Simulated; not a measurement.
What biaxial strain +1.50 %, plane normal [001], relaxed out of plane does to YN

Base system: YN in the rock salt structure (space group Fm-3m, No. 225; a = 4.906 Å). Axes: x, y, z lie along the cube axes.

Perturbation: biaxial strain +1.50 %, plane normal [001], relaxed out of plane (Cartesian); in-plane vectors clamped, the third vector and the atoms free.

Level of theory: PBE (PAW; 420 eV plane waves; scalar-relativistic without spin-orbit coupling). Γ-centred 12×12×12 mesh, Fermi–Dirac width 0.05 eV.

- Shortest interatomic distance: 2.434 Å (base 2.453 Å)
- Energy relative to the base (free energy F): +6.9 meV/atom
- Pressure (mean of the normal stresses, compression positive): -3.20 GPa (base 0.00 GPa)
- Band gap: 0.14 eV (base 0.21 eV)
- Gap character: indirect, Γ → M
- Smallest direct gap: 0.61 eV (base 0.61 eV)
- Electron mass: 1.3 mₑ along k, 0.12 mₑ across (at X) (base 1.3 mₑ along k, 0.11 mₑ across (at X))
- Valence-band top at Γ (three highest levels, from the VBM): 0.00, -0.09, -0.09 eV (base 0.00, 0.00, 0.00 eV)
- Valley order (the lowest conduction-band minima on the path, energy above the VBM, named in the base's zone): X along [001] 0.14 eV; X along [100] 0.21 eV (base X along ⟨100⟩ 0.21 eV)
- Out-of-plane strain: -0.76 %
- Ratio −ε⊥/ε∥: 0.51
- Mean in-plane stress (compression positive): -4.8 GPa

Final structure (turned so that z lies along the plane normal):

```
CELL_PARAMETERS angstrom
      3.52099     0.00000     0.00000
      0.00000     3.52099     0.00000
      1.76049    -1.76049     2.43426
ATOMIC_POSITIONS crystal
  Y  0.00000 0.00000 0.00000
  N  0.50000 0.50000 0.00000
```

Effective masses come from finite differences of ±0.01 Å⁻¹. Along k means along the line from Γ to the band edge. Whether these cells are dynamically stable was not tested. A zero or small gap of YN can be the functional's error rather than a property of the material. k-point labels follow each cell's own Brillouin zone.
